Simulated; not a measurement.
Band structure of a (001) slab of Al2Au (cut from a parent of space group no. 225; 6 atoms in the cell).

```
CELL_PARAMETERS angstrom
      4.22217     0.00000     0.00000
     -4.22217     4.22217     0.00000
      0.00000     0.00000    20.50350
ATOMIC_POSITIONS crystal
  Al 0.50000 0.00000 0.53661
  Al 0.50000 0.50000 0.53661
  Al 0.50000 0.50000 0.39018
  Al 0.50000 0.00000 0.39018
  Au 0.00000 0.00000 0.60982
  Au 0.00000 0.50000 0.46339
```

Computed with PBE, PAW files (plane waves).

Settings: kpoints.mp_grid.grid = 10 10 1; hamiltonian.xc = pbe; hamiltonian.pseudopotentials = {kind: paw} (the program's default PAW files); scf.occupations.method = fermi_dirac; scf.occupations.width = 0.1 eV; kpoints.band_path.path = [[0.5, 0.0, 0.0], [0.0, 0.0, 0.0], [0.0, 0.5, 0.0], [0.5, 0.0, 0.0]]; kpoints.band_path.npoints = 8.

The starting cell comes from a database of computed structures (which also holds hypothetical and non-ambient phases and stackings), without a prior relaxation at this level. The slab is cut from that crystal, and its faces are unrelaxed. Its lattice was rescaled in the plane by a random factor within 2.5 % of one. Spin-orbit coupling is off. The two faces of this cut differ, and no dipole correction was used.

Levels in eV from the Fermi level, bands 22 to 29:
```csv
point,22,23,24,25,26,27,28,29
M,-3.88,-2.33,-1.73,-1.56,-1.56,0.00,0.00,1.18
Γ,-1.16,-1.16,-0.48,1.13,1.64,1.72,1.72,1.89
X,-3.86,-1.57,-1.03,0.24,1.46,1.78,2.23,2.58
```

Bands cross the Fermi level along this path, so the cell is metallic at this level.

Keys are those of the program.
